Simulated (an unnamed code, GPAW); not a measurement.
## Tl (P6_3/mmc, 4 atoms in the cell) computed with different codes at matched settings

Relaxation of cell and atoms.

```yaml
crystal:
  lattice:
    - [3.47671, 0.00000, 0.00000]
    - [-1.73836, 3.01092, 0.00000]
    - [0.00000, 0.00000, 11.16308]
  atoms:
    - { symbol: Tl, position: [0.00000, 0.00000, 0.00000] }
    - { symbol: Tl, position: [0.00000, 0.00000, 0.50000] }
    - { symbol: Tl, position: [0.33333, 0.66667, 0.25000] }
    - { symbol: Tl, position: [0.66667, 0.33333, 0.75000] }
```

Shared settings, as the unnamed code writes them: kpoints.mp_grid.grid = 7 7 2; scf.occupations.method = gaussian; scf.occupations.width = 0.05 eV. Potentials and cutoffs stand in the table.

```csv
code,model,final volume (Å³/atom),cutoff
unnamed code,"PBE, PAW files",31.73,default
GPAW,"PBE, GPAW PAW datasets PBE (gpaw-data 1.0.1)",31.36,600 eV
```

The cell is double hcp, not the plain hcp of thallium at ambient conditions. In both codes it changes shape strongly as it relaxes: a grows from 3.48 to about 3.75 Å (unnamed code) and 3.74 Å (GPAW), while c shrinks from 11.16 to 10.43 and 10.35 Å. The k-mesh is coarse for a metal, with only two points along c, and its convergence wasn't tested, so the volumes and cell shapes compare the codes at equal settings and aren't converged PBE values. The strong change of shape may itself come from the coarse mesh, which both codes share.

On the unnamed code's run: spin-orbit coupling is off.

The spread over the programs that give each value: final volume within 0.37 Å³/atom.

The programs treat the finite-basis stress differently while the cell relaxes: the unnamed code adds an estimate of it.

The starting cell comes from a database of computed structures (which also holds hypothetical and non-ambient phases and stackings), without a prior relaxation at this level. Its lattice was rescaled by a random factor within 2.5 % of one.

Left out of this page: SIESTA (stopped by limits of time or memory).

Keys are those of the unnamed code.
